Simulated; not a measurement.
Structure of amorphous carbon (C100) (periodic cell):

```xyz
100
Lattice="9.1793 0.0000 0.0000 0.0000 9.1793 0.0000 0.0000 0.0000 9.1793" Properties=species:S:1:pos:R:3 pbc="T T T"
C      5.6755     6.9765     3.5258
C      1.0962     8.7411     0.4594
C      8.1683     4.9006     4.3637
C      5.5795     7.8392     1.5569
C      6.4708     1.1020     1.9647
C      6.6645     1.4577     5.0995
C      8.6004     3.8198     0.5539
C      0.0103     8.2454     4.5751
C      8.0472     7.1617     1.5034
C      3.6963     4.8428     4.0839
C      8.9661     8.7715     7.4539
C      3.0329     1.0137     4.6543
C      6.9533     1.5875     0.6908
C      1.7440     0.5308     8.7062
C      5.3422     7.1238     8.7452
C      5.5962     7.2655     4.8130
C      2.6227     5.9174     5.9951
C      8.0875     8.8845     5.0900
C      4.8052     8.3568     5.3094
C      1.0382     3.2055     4.6295
C      8.9044     0.1371     0.9290
C      6.6961     5.0074     8.6783
C      0.9367     6.5826     7.6250
C      3.5631     3.3879     1.9097
C      3.8061     3.6148     7.9418
C      7.2623     0.5121     4.2265
C      0.2175     6.0644     8.7700
C      0.3475     8.3744     3.1237
C      2.6955     2.5688     7.8961
C      4.1545     3.9760     6.4801
C      6.2429     6.2709     5.5257
C      3.9213     9.0676     4.4163
C      8.4090     2.2858     6.6927
C      9.0311     2.6370     1.2400
C      3.1700     4.5825     8.9408
C      4.9022     7.7677     2.6926
C      3.2349     2.1475     5.3939
C      4.7736     0.2923     8.9148
C      1.1829     2.3357     3.5288
C      5.7890     6.1283     6.7846
C      0.7963     0.7073     7.6763
C      1.5654     0.0745     2.9824
C      5.2282     2.6918     3.5998
C      4.6026     2.6050     5.9777
C      0.4785     4.7020     0.1386
C      7.2846     3.8084     0.0058
C      8.3991     1.4997     0.8447
C      8.6260     7.0541     0.1624
C      5.6219     2.3722     4.8684
C      2.7663     1.5236     8.8003
C      4.9029     8.4480     6.7138
C      5.5709     4.8101     2.4782
C      1.0079     2.6904     2.1027
C      5.1609     8.2780     0.3014
C      2.6058     6.5614     0.7688
C      4.1684     1.5671     0.2412
C      7.1010     5.1957     5.2386
C      0.5008     7.6206     6.8322
C      5.0338     1.7956     7.1906
C      4.8388     0.4315     7.4958
C      8.3418     8.6226     2.1610
C      8.8413     6.3172     2.3967
C      2.8804     5.9965     8.6324
C      2.9398     5.6706     3.1741
C      9.0208     3.9692     4.9889
C      2.0270     2.9662     5.6099
C      4.9580     2.5944     8.4814
C      6.4085     4.9947     7.3766
C      7.2680     0.3163     2.8130
C      8.8936     8.3970     8.9189
C      2.2529     6.1462     7.3580
C      1.7805     4.1439     0.3429
C      3.8481     4.5854     1.0521
C      7.1621     4.3710     6.3463
C      5.3363     1.8837     2.4191
C      6.4039     2.7150     9.1741
C      3.5733     4.9199     5.5352
C      7.3470     1.3245     6.4228
C      4.4788     3.9116     3.2230
C      5.2229     7.2179     7.3919
C      1.8986     6.4422     3.6507
C      1.7789     6.5876     5.0364
C      3.8081     8.5457     3.1035
C      0.5231     1.9155     7.0931
C      7.9945     5.6329     3.1836
C      2.0502     3.3545     1.5433
C      1.6799     2.7479     6.9801
C      3.1081     5.6868     1.7440
C      1.8529     7.6962     1.3770
C      4.2952     2.1376     1.5811
C      6.6147     6.7470     1.5138
C      7.9153     0.0204     6.4727
C      5.1759     5.0536     1.2203
C      6.5194     5.9465     2.8223
C      8.2903     3.5781     6.1906
C      2.5967     8.6033     2.3777
C      0.9480     7.0460     2.6326
C      1.8880     1.1665     3.7865
C      5.9820     5.9805     0.3547
C      0.8227     7.5398     5.4780
```

Level of theory: PBE, scalar-relativistic without spin-orbit coupling (plane waves to 420 eV, PAW).

It comes from a melt-quench run on a machine-learned potential (CHGNet), relaxed afterwards by DFT. The hot cell started wider than the set density and was brought back towards it in steps. It is the lowest in DFT energy of 2 quenches. It is a model cell: composition and starting density were chosen by hand, and all elements were melted together. No dispersion term was used. Its density started from a set value of 2.74 and ended at 2.58 g/cm³. The quench (nominally 310 K/ps over its main leg) was far faster than any real one, so the model tends to hold more defects than a real film. Values belong to this one cell and scatter from quench to quench. The volume was held where the preparation left it, at a PBE pressure of 13.2 GPa. Stress components on the final sampling reach 17.4 GPa. On a 2×2×2 Γ-centred mesh force components of up to 0.35 eV/Å stay, since the relaxation ran on one k-point at (1/4, 1/4, 1/4).

Cut-offs for bonds: C-C 1.78 Å.

### Question
Give the coordination numbers, mean bond lengths and angles.

### Answer

- Mean coordination of C: 3.20 (80 with 3, 20 with 4)
- Mean C-C bond: 1.455 Å (spread 0.070 Å, 160 counted)
- Bond angle at C: mean 115.5°, spread 11.3°
